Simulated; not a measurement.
**Ta interstitial (TaAs (I4_1md) host)**

All values below come from PBE, PAW (plane waves to 420 eV). Set-up: 72-site cell; 4×4×3 shifted k-points; start: void with 3As nearest; no spin–orbit coupling; energies good to tenths of an eV; the relaxation kept the symmetry of the starting site; relaxed from one start, so a lower configuration may exist; flagged in the runs: a host that isn't quite at rest in this cell.

Neighbours after relaxation, in Å: of the Ta atom: As 2.39, As 2.39, As 2.44.

Formation energies E_f are those of the neutral cell. Chemical conditions: As-rich (Δμ(Ta) = -1.09 eV; only phases computed here count, gases as isolated molecules at 0 K); Ta-rich (Δμ(Ta) = 0.00 eV; only phases computed here count, gases as isolated molecules at 0 K). Reference phases: Ta: bcc Ta.

The name describes the start; the neighbours show where the atoms ended.

```json
[
 {"charge": "0", "moment (μB)": "not spin-polarised", "largest move off a lattice site (Å)": "0.47", "E_f, As-rich (eV)": "7.44", "E_f, Ta-rich (eV)": "6.35"}
]
```

Flagged in the runs: a host that isn't quite at rest in this cell.
